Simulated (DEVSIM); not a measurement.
Structure: Cr/Ta2O5/p-InP capacitor, at 300 K.

```tsv
layer (left to right)	material	thickness (nm)	Na (cm⁻³)
1	Ta2O5	7.60	-
2	InP	490	1.6e18
```

Metal gate on the left, work function 4.5 eV. Fixed charge at the semiconductor interface 4.5e11 cm⁻² (in units of +e); interface traps 3e11 cm⁻² eV⁻¹, uniform in energy, neutral level at 0.3 of the gap above the valence band.

Constants are typed, rounded textbook-type inputs, not results; the design itself was drawn at random and stands for no fabricated device. Values at 300 K.

```
parameter      Ta2O5     InP
-------------  -----  ------
gap (eV)         4.4   1.344
affinity (eV)    3.3    4.38
permittivity      24    12.5
Nc (cm⁻³)          -  5.7e17
Nv (cm⁻³)          -  1.1e19
```

DEVSIM, 1D Poisson equation in equilibrium, Boltzmann statistics, complete ionisation; no quantum confinement or tunnelling. Metal contacts follow the ideal Schottky-Mott rule: no Fermi-level pinning, no interface dipoles.

**Question.** Tabulate band edges, carrier densities and field at -0.3 V on the gate.

**Answer.** Energies count from the Fermi level of the right contact; mesh points crowd at the junctions.

```tsv
x (μm)	Ec (eV)	Ev (eV)	n (cm⁻³)	p (cm⁻³)	field (V/cm)
0.000	1.500	-2.900	< 1e2	< 1e2	260000
0.0008843	1.523	-2.877	< 1e2	< 1e2	260000
0.002322	1.560	-2.840	< 1e2	< 1e2	260000
0.004289	1.611	-2.789	< 1e2	< 1e2	260000
0.006435	1.667	-2.733	< 1e2	< 1e2	260000
0.007416	1.692	-2.708	< 1e2	< 1e2	260000
0.008304	0.655	-0.689	5500000	3.0e7	530000
0.01064	0.773	-0.571	58000	2.9e9	480000
0.01414	0.927	-0.417	150	1.1e12	400000
0.02107	1.147	-0.197	< 1e2	5.4e15	240000
0.03330	1.285	-0.059	< 1e2	1.1e18	25000
0.06682	1.294	-0.050	< 1e2	1.6e18	≈ 0
0.1173	1.294	-0.050	< 1e2	1.6e18	≈ 0
0.2168	1.294	-0.050	< 1e2	1.6e18	≈ 0
0.3691	1.294	-0.050	< 1e2	1.6e18	≈ 0
0.4281	1.294	-0.050	< 1e2	1.6e18	≈ 0
0.4616	1.294	-0.050	< 1e2	1.6e18	≈ 0
0.4785	1.294	-0.050	< 1e2	1.6e18	≈ 0
0.4897	1.294	-0.050	< 1e2	1.6e18	≈ 0
0.4939	1.294	-0.050	< 1e2	1.6e18	≈ 0
0.4962	1.294	-0.050	< 1e2	1.6e18	≈ 0
0.4976	1.294	-0.050	< 1e2	1.6e18	≈ 0
```
